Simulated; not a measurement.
Starting structure for F on the (0001) surface of corundum (every outer O closed by H; a constructed slab, bottom: 3 O), one in a cell of 20 Å², started at the site 'hollow H-H-H over O at depth 7.4 Å'.

Host crystal: corundum, with a band gap (PBE, scalar-relativistic without spin-orbit coupling).

```
CELL_PARAMETERS angstrom
      4.80875     0.00000     0.00000
     -2.40438     4.16450     0.00000
      0.00000     0.00000    27.50000
ATOMIC_POSITIONS crystal
  O  0.63792 0.69007 0.38032
  O  0.31159 0.99196 0.38252
  O  0.01103 0.35469 0.38101
  Al 0.98036 0.00547 0.41408
  Al 0.32124 0.67504 0.42584
  O  0.29365 0.31521 0.46001
  O  0.98823 0.69919 0.45990
  O  0.67818 0.00827 0.45982
  Al 0.65369 0.34209 0.49018
  Al 0.98732 0.00771 0.50971
  O  0.96339 0.34156 0.54003
  O  0.65300 0.64772 0.53979
  O  0.34495 0.03203 0.54015
  Al 0.32085 0.67482 0.57405
  Al 0.64971 0.33376 0.58583
  O  0.62257 0.99140 0.61963
  O  0.33127 0.36479 0.61886
  O  0.99433 0.66530 0.61736
  H  0.64433 0.48945 0.37930
  H  0.27977 0.91184 0.34963
  H  0.13053 0.38729 0.35117
  H  0.82960 0.99780 0.62063
  H  0.41827 0.48460 0.64868
  H  0.04268 0.63380 0.65026
  F  0.06781 0.34189 0.67863
```

Calculation: PBE (plane waves to 420 eV, PAW).

Set-up: 25 atoms, 8.3 Å thick at the start with caps and adatoms under the adsorbate (thin: gaps and levels are the slab's own); mesh 5x5x1; 0.01 eV smearing; dipole correction on; 11 atoms held, the rest relaxed; no symmetry held; spin-polarised, no spin-orbit, no U, no dispersion correction. Held atoms (counted from 1): 1, 2, 3, 4, 5, 6, 7, 8, 19, 20, 21.

Problem. Which atoms move most when this structure relaxes, how far, and what energy is gained?

Solution. the energy falls by 1.10 eV; the adsorbate took H from the surface and formed HF, which stays hydrogen-bonded to the surface. The run ends with a moment of 1.0 μB a cell. At the end F is 0.97 Å from the H it took, 1.77 Å from the next H and 2.54 Å from the nearest O. In PBE it is, or lies within 0.03 eV of, the lowest of the starts that converged. Moves over a fifth of the largest (Å, atoms counted from 1):

```
atom     Δx     Δy    Δz
----  -----  -----  ----
H23   -0.63  -0.40  0.69
F25    0.11   0.44  0.59
H22    0.01  -0.19  0.11
```

Path of the relaxation:

| step | E − E_final (eV) | largest force component (eV/Å) |
|---|---|---|
| 1 | 1.098 | 1.492 |
| 3 | 0.741 | 0.228 |
| 5 | 0.645 | 0.615 |
| 7 | 0.381 | 0.651 |
| 9 | 0.164 | 0.634 |
| 12 | 0.020 | 0.240 |
| 15 | 0.001 | 0.308 |
| 17 | 0.000 | 0.027 |
